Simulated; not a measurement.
The structure below was relaxed with PBE (PAW; 420 eV plane waves; scalar-relativistic without spin-orbit coupling), earlier PAW set.

```xyz
4
Lattice="4.6748 0.0000 0.0000 -2.3374 4.0485 0.0000 0.0000 0.0000 7.6657" Properties=species:S:1:pos:R:3 pbc="T T T"
Cd     2.3374     1.3495     7.6648
Cd     0.0000     2.6990     3.8319
Te     2.3374     1.3495     4.7935
Te     0.0000     2.6990     0.9607
```

Task: Find the space group and the Wyckoff positions.

Result: Space group P6₃mc (No. 186); a = b = 4.675 Å, c = 7.666 Å, α = β = 90.00°, γ = 120.00°

```tsv
atom	site	symmetry	x	y	z
Cd	2b	3m.	0.3333	0.6667	0.4999
Te	2b	3m.	0.3333	0.6667	0.1253
```

Task: Describe the coordination.

Result: The crystal has 4 atoms in its conventional cell. Cell: a = b = 4.675 Å, c = 7.666 Å, α = β = 90.00°, γ = 120.00°. Cd has 4 Te at 2.865–2.871 Å (tetrahedral). Te is surrounded by 4 Cd at 2.865–2.871 Å (tetrahedral). (Neighbours: up to the widest gap in distance over summed covalent radii, below 1.35, at either atom; cation-cation and far metal-metal contacts left out.)

Spin-orbit coupling, missing from the scalar runs, can matter with Te. No phonon test of stability was made. The cell was made from CdSe by this change: Se → Te; the result is a model cell, its experimental status unchecked. This is not the structure that CdTe has at room temperature and ambient pressure.
